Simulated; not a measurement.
Start from ZnSnP₂ in the chalcopyrite structure (space group I-42d, No. 122).

```xyz
8
Lattice="-2.8256 2.8256 5.6636 2.8256 -2.8256 5.6636 2.8256 2.8256 -5.6636" Properties=species:S:1:pos:R:3 pbc="T T T"
Zn     0.0000     2.8256     2.8318
Zn     0.0000     0.0000     0.0000
Sn     2.8256     0.0000     2.8318
Sn     0.0000     0.0000     5.6636
P      1.4128     1.2901    -1.4159
P      1.4128     1.5355     4.2477
P      1.5355    -1.4128     7.0795
P      1.2901     4.2384     1.4159
```

Levels (PAW, earlier PAW set): r2SCAN (500 eV, scalar-relativistic without spin-orbit coupling); HSE06 (420 eV, no SOC).

Its gap is 1.24 eV with r2SCAN and 1.67 eV with HSE06.

It is then changed as follows: every Sn is replaced by Si, then cell and atoms are relaxed.

With r2SCAN the gap becomes 1.55 eV.

If the HSE06 correction stayed the same, what would the HSE06 gap be, and what does the HSE06 run give?

A rigid correction of +0.43 eV gives 1.98 eV. The HSE06 run gives 1.98 eV, so the two effects roughly add.

Single points use the geometry relaxed with r2SCAN. Stability against distortions was not tested.
